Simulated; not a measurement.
The complex Al vacancy + Mo on the Al site in fcc Al (the Al site; Al 2.86 Å away) and its isolated parts, neutral cells.

Method: PBE, PAW (plane waves to 420 eV). Set-up: 108-site cell; 4×4×4 shifted k-points; finite-size errors of tenths of an eV; the relaxation kept the symmetry of the starting site.

| defect | charge | E_f, elements as references (eV) |
|---|---|---|
| Al vacancy | 0 | 0.58 |
| Mo on the Al site | 0 | -0.95 |

Is the complex bound, and by how much?

The complex has E_f = -0.14 eV: 0.58 + -0.95 − (-0.14) = -0.23 eV, so the neighbours repel each other in this cell. The finite-size errors can be as large as this, so the sign isn't certain.
